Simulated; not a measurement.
Take TiS2 in the CdI2 type structure (space group P-3m1, No. 164; a = 3.297 Å, c = 5.337 Å; layered, stacked along the Cartesian z axis; relaxed with 0.1 eV smearing) as the base. Axes: x lies along a and z along c of the hexagonal cell.

Computed with PBEsol-D3(BJ), spin-orbit coupling left out.

Base values:

The shortest interatomic distance comes out as 2.384 Å.

Modification: the cell is compressed by 3.20 % along y with no lateral relaxation, atoms relaxed at fixed cell.

Question: What does the calculation give for the energy relative to the base after the change?

Answer: The energy goes up by 8.9 meV/atom.

Question: Predict the new shortest interatomic distance.

Answer: The shortest interatomic distance decreases by 0.025 Å (2.384 Å → 2.359 Å).

Question: Predict the new largest internal atomic displacement.

Answer: The largest internal atomic displacement comes out as 0.024 Å.

The cells carry an imposed strain or load. No phonon test of stability was made. The final runs are not spin-polarised.
